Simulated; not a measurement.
Start of a relaxation of (SrTiO3)4/(KTaO3)4 cubic perovskite (001) superlattice on SrTiO3 -3.0% (untilted, as the cell's symmetry holds it, where a distortion can lie lower):

```yaml
crystal:
  lattice:
    - [3.81838, 0.00000, 0.00000]
    - [0.00000, 3.81838, 0.00000]
    - [0.00000, 0.00000, 32.76458]
  atoms:
    - { symbol: Sr, position: [0.00000, 0.00000, 0.00000] }
    - { symbol: O, position: [0.50000, 0.50000, 0.00000] }
    - { symbol: Ti, position: [0.50000, 0.50000, 0.06133] }
    - { symbol: O, position: [0.50000, 0.00000, 0.06133] }
    - { symbol: O, position: [0.00000, 0.50000, 0.06133] }
    - { symbol: Sr, position: [0.00000, 0.00000, 0.12267] }
    - { symbol: O, position: [0.50000, 0.50000, 0.12267] }
    - { symbol: Ti, position: [0.50000, 0.50000, 0.18400] }
    - { symbol: O, position: [0.50000, 0.00000, 0.18400] }
    - { symbol: O, position: [0.00000, 0.50000, 0.18400] }
    - { symbol: Sr, position: [0.00000, 0.00000, 0.24533] }
    - { symbol: O, position: [0.50000, 0.50000, 0.24533] }
    - { symbol: Ti, position: [0.50000, 0.50000, 0.30667] }
    - { symbol: O, position: [0.50000, 0.00000, 0.30667] }
    - { symbol: O, position: [0.00000, 0.50000, 0.30667] }
    - { symbol: Sr, position: [0.00000, 0.00000, 0.36800] }
    - { symbol: O, position: [0.50000, 0.50000, 0.36800] }
    - { symbol: Ti, position: [0.50000, 0.50000, 0.42934] }
    - { symbol: O, position: [0.50000, 0.00000, 0.42934] }
    - { symbol: O, position: [0.00000, 0.50000, 0.42934] }
    - { symbol: K, position: [0.00000, 0.00000, 0.49184] }
    - { symbol: O, position: [0.50000, 0.50000, 0.49184] }
    - { symbol: Ta, position: [0.50000, 0.50000, 0.55550] }
    - { symbol: O, position: [0.50000, 0.00000, 0.55550] }
    - { symbol: O, position: [0.00000, 0.50000, 0.55550] }
    - { symbol: K, position: [0.00000, 0.00000, 0.61917] }
    - { symbol: O, position: [0.50000, 0.50000, 0.61917] }
    - { symbol: Ta, position: [0.50000, 0.50000, 0.68283] }
    - { symbol: O, position: [0.50000, 0.00000, 0.68283] }
    - { symbol: O, position: [0.00000, 0.50000, 0.68283] }
    - { symbol: K, position: [0.00000, 0.00000, 0.74650] }
    - { symbol: O, position: [0.50000, 0.50000, 0.74650] }
    - { symbol: Ta, position: [0.50000, 0.50000, 0.81017] }
    - { symbol: O, position: [0.50000, 0.00000, 0.81017] }
    - { symbol: O, position: [0.00000, 0.50000, 0.81017] }
    - { symbol: K, position: [0.00000, 0.00000, 0.87383] }
    - { symbol: O, position: [0.50000, 0.50000, 0.87383] }
    - { symbol: Ta, position: [0.50000, 0.50000, 0.93750] }
    - { symbol: O, position: [0.50000, 0.00000, 0.93750] }
    - { symbol: O, position: [0.00000, 0.50000, 0.93750] }
```

All values below come from PBE (plane waves to 420 eV, PAW). Spin–orbit coupling is left out; the runs are not spin-polarised. Its k-point mesh 10×10×1, Fermi–Dirac width 0.05 eV.

Held fixed: cell quantities a, b, angles; free forces relaxed under 0.02 eV/Å.

Task: What does it relax into, and how much energy is released?

Result: The energy falls by 3.278 eV, and the end has space group P4mm, which the start had and the run cannot lower. The KTaO3 layers stretch strongly along c into a polar, supertetragonal form, which drives most of the growth in c. PBE is known to overstate such elongation in ferroelectric perovskites, so the stretch and the energy released may be too large.

```yaml
crystal:
  lattice:
    - [3.81838, 0.00000, 0.00000]
    - [0.00000, 3.81838, 0.00000]
    - [0.00000, 0.00000, 38.00497]
  atoms:
    - { symbol: Sr, position: [0.00000, 0.00000, 0.02045] }
    - { symbol: O, position: [0.50000, 0.50000, 0.02417] }
    - { symbol: Ti, position: [0.50000, 0.50000, 0.07281] }
    - { symbol: O, position: [0.50000, 0.00000, 0.07802] }
    - { symbol: O, position: [0.00000, 0.50000, 0.07802] }
    - { symbol: Sr, position: [0.00000, 0.00000, 0.12793] }
    - { symbol: O, position: [0.50000, 0.50000, 0.13235] }
    - { symbol: Ti, position: [0.50000, 0.50000, 0.18116] }
    - { symbol: O, position: [0.50000, 0.00000, 0.18633] }
    - { symbol: O, position: [0.00000, 0.50000, 0.18633] }
    - { symbol: Sr, position: [0.00000, 0.00000, 0.23609] }
    - { symbol: O, position: [0.50000, 0.50000, 0.24041] }
    - { symbol: Ti, position: [0.50000, 0.50000, 0.28913] }
    - { symbol: O, position: [0.50000, 0.00000, 0.29453] }
    - { symbol: O, position: [0.00000, 0.50000, 0.29453] }
    - { symbol: Sr, position: [0.00000, 0.00000, 0.34529] }
    - { symbol: O, position: [0.50000, 0.50000, 0.34829] }
    - { symbol: Ti, position: [0.50000, 0.50000, 0.39605] }
    - { symbol: O, position: [0.50000, 0.00000, 0.40325] }
    - { symbol: O, position: [0.00000, 0.50000, 0.40325] }
    - { symbol: K, position: [0.00000, 0.00000, 0.45726] }
    - { symbol: O, position: [0.50000, 0.50000, 0.48308] }
    - { symbol: Ta, position: [0.50000, 0.50000, 0.53052] }
    - { symbol: O, position: [0.50000, 0.00000, 0.54414] }
    - { symbol: O, position: [0.00000, 0.50000, 0.54414] }
    - { symbol: K, position: [0.00000, 0.00000, 0.59861] }
    - { symbol: O, position: [0.50000, 0.50000, 0.62519] }
    - { symbol: Ta, position: [0.50000, 0.50000, 0.67264] }
    - { symbol: O, position: [0.50000, 0.00000, 0.68627] }
    - { symbol: O, position: [0.00000, 0.50000, 0.68627] }
    - { symbol: K, position: [0.00000, 0.00000, 0.74077] }
    - { symbol: O, position: [0.50000, 0.50000, 0.76736] }
    - { symbol: Ta, position: [0.50000, 0.50000, 0.81481] }
    - { symbol: O, position: [0.50000, 0.00000, 0.82844] }
    - { symbol: O, position: [0.00000, 0.50000, 0.82844] }
    - { symbol: K, position: [0.00000, 0.00000, 0.88296] }
    - { symbol: O, position: [0.50000, 0.50000, 0.91006] }
    - { symbol: Ta, position: [0.50000, 0.50000, 0.95767] }
    - { symbol: O, position: [0.50000, 0.00000, 0.96984] }
    - { symbol: O, position: [0.00000, 0.50000, 0.96984] }
```
